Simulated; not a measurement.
Partial pair distribution functions of a relaxed model of amorphous germanium telluride (Ge32Te64), broadened by 0.06 Å; density 5.34 g/cm³. The numbers are results of PBE, scalar-relativistic without spin-orbit coupling, PAW (unnamed code default set, large-core Te) (plane waves to 420 eV), not measurements.

The cell was made by melting and quenching with the CHGNet potential and then relaxed with DFT. The hot cell started wider than the set density and was brought back towards it in steps. It is the lowest in DFT energy of 4 quenches. It is a model cell: composition and starting density were chosen by hand, and all elements were melted together. No dispersion term was used. Its density started from a set value of 5.33 and ended at 5.34 g/cm³. The simulated quench (nominally 42 K/ps over its main leg) is rapid and tends to freeze in more defects than a deposited or slowly cooled glass has. A cell of this size samples the disorder only roughly. The volume was held where the preparation left it and the shape relaxed, at a PBE pressure of 0.5 GPa. Stress components on the final sampling reach 0.7 GPa. On a 2×2×2 Γ-centred mesh force components of up to 0.32 eV/Å stay, since the relaxation ran on the zone centre alone.

| r (Å) | g Ge-Te | g Te-Te | g Ge-Ge |
|---|---|---|---|
| 2.45 | 0.02 | 0.00 | 0.00 |
| 2.55 | 0.84 | 0.00 | 0.00 |
| 2.65 | 5.03 | 0.01 | 0.00 |
| 2.75 | 6.73 | 0.34 | 0.00 |
| 2.85 | 4.21 | 1.23 | 0.00 |
| 2.95 | 1.80 | 0.86 | 0.00 |
| 3.05 | 1.10 | 0.48 | 0.00 |
| 3.15 | 0.85 | 0.34 | 0.10 |
| 3.25 | 0.76 | 0.77 | 0.33 |
| 3.35 | 0.59 | 1.06 | 0.25 |
| 3.45 | 0.75 | 0.91 | 0.73 |
| 3.55 | 0.60 | 1.06 | 1.40 |
| 3.65 | 0.29 | 1.16 | 1.84 |
| 3.75 | 0.36 | 1.21 | 1.71 |
| 3.85 | 0.66 | 1.34 | 0.99 |
| 3.95 | 0.71 | 1.44 | 1.19 |
| 4.05 | 0.57 | 1.60 | 1.91 |
| 4.15 | 0.70 | 1.88 | 1.42 |
| 4.25 | 0.90 | 2.15 | 1.23 |
| 4.35 | 0.97 | 1.95 | 1.29 |
| 4.45 | 1.25 | 1.87 | 1.21 |
| 4.55 | 1.48 | 1.67 | 1.04 |
| 4.65 | 1.07 | 1.29 | 0.63 |
| 4.75 | 0.93 | 0.97 | 0.66 |
| 4.85 | 0.97 | 0.76 | 0.75 |
| 4.95 | 0.94 | 0.45 | 0.79 |
| 5.05 | 0.97 | 0.63 | 0.79 |
| 5.15 | 0.86 | 0.76 | 0.77 |
| 5.25 | 0.69 | 0.63 | 0.93 |
| 5.35 | 0.67 | 0.61 | 0.85 |
| 5.45 | 0.62 | 0.56 | 0.96 |
| 5.55 | 0.65 | 0.75 | 1.28 |
| 5.65 | 0.80 | 0.80 | 1.18 |
| 5.75 | 0.89 | 0.72 | 1.67 |
| 5.85 | 0.91 | 0.71 | 1.09 |
| 5.95 | 1.06 | 0.97 | 0.51 |

Within 3.16 Å each Ge has 3.88 Te neighbours on average.
